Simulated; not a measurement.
## Ag, response to strain

Base system: Ag in the fcc (Cu type) structure (space group Fm-3m, No. 225; relaxed with 0.1 eV smearing).

```
Ag
1.0
    0.00000     2.05214     2.05214
    2.05214     0.00000     2.05214
    2.05214     2.05214     0.00000
Ag
1
Cartesian
  0.00000   0.00000   0.00000
```

Cartesian axes are those of the cell as printed.

Strains are applied to the cell and any free atomic positions relax; under biaxial strain the out-of-plane vector relaxes too.

Level of theory: r2SCAN (plane waves to 500 eV, PAW, scalar-relativistic without spin-orbit coupling).

Candidates:
(a) biaxial strain −0.83 %, plane normal [111], relaxed out of plane
(b) biaxial strain −1.67 %, plane normal [111], relaxed out of plane
(c) biaxial strain −0.42 %, plane normal [111], relaxed out of plane
(d) biaxial strain −2.08 %, plane normal [111], relaxed out of plane
(e) biaxial strain −1.25 %, plane normal [111], relaxed out of plane

Notes on the quantities. in-plane stress: mean in-plane stress (compression positive).

Q: Order them by in-plane stress, lowest first, and estimate the stress of each in GPa.

A: (c) biaxial strain −0.42 %, plane normal [111], relaxed out of plane (+0.8 GPa), (a) biaxial strain −0.83 %, plane normal [111], relaxed out of plane (+1.5 GPa), (e) biaxial strain −1.25 %, plane normal [111], relaxed out of plane (+2.4 GPa), (b) biaxial strain −1.67 %, plane normal [111], relaxed out of plane (+3.3 GPa), (d) biaxial strain −2.08 %, plane normal [111], relaxed out of plane (+4.3 GPa)

Whether these cells are dynamically stable was not tested.

The program is a first-principles code.
